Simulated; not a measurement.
The reference is ZrO$_{2}$ (space group P4_2/nmc, No. 137; a = 3.621 Å, c = 5.283 Å).

The other end (x = 1) is HfO$_{2}$ (space group P4_2/nmc, No. 137): 11.40 Å³/atom, gap 4.67 eV; this end may not be an ambient phase.

Level of theory: PBE (PAW, spin-orbit coupling left out).

For the base:

The shortest interatomic distance is 3.926 bohr.

It is then changed as follows: Hf replaces 75.0 % of the Zr, ordered in a cell of 12 atoms (starting symmetry Pmm2) and fully relaxed.

Tabulated Pauling electronegativity and covalent radius: Zr 1.33, 1.75 Å; Hf 1.30, 1.75 Å.

Starting cell:

```xyz
12
Lattice="-3.6096 0.0000 0.0000 0.0000 0.0000 -5.2661 0.0000 -7.2192 0.0000" Properties=species:S:1:pos:R:3 pbc="T T T"
Hf     0.0000     0.0000     0.0000
Zr     0.0000    -3.6096     0.0000
Hf    -1.8048    -5.4144    -2.6330
Hf    -1.8048    -1.8048    -2.6330
O      0.0000    -5.4144    -4.2509
O      0.0000    -1.8048    -4.2509
O      0.0000    -5.4144    -1.6178
O      0.0000    -1.8048    -1.6178
O     -1.8048     0.0000    -3.6483
O     -1.8048    -3.6096    -3.6483
O     -1.8048     0.0000    -1.0152
O     -1.8048    -3.6096    -1.0152
```

Estimate the effect on the gap character.

The gap character (in this cell's own zone, which can be folded) amounts to indirect, Z → Γ.

Estimate the effect on the shortest interatomic distance.

The shortest interatomic distance falls by 0.016 bohr (3.926 bohr → 3.910 bohr).

Each cell is one ordered arrangement of few atoms, which overstates ordering effects compared with a random alloy. With Hf present, leaving out spin-orbit coupling can change the band edges. Stability against distortions was not tested. This is not the structure that ZrO2 has at room temperature and ambient pressure. This is not the structure that HfO2 has at room temperature and ambient pressure. k-point labels follow each cell's own Brillouin zone.
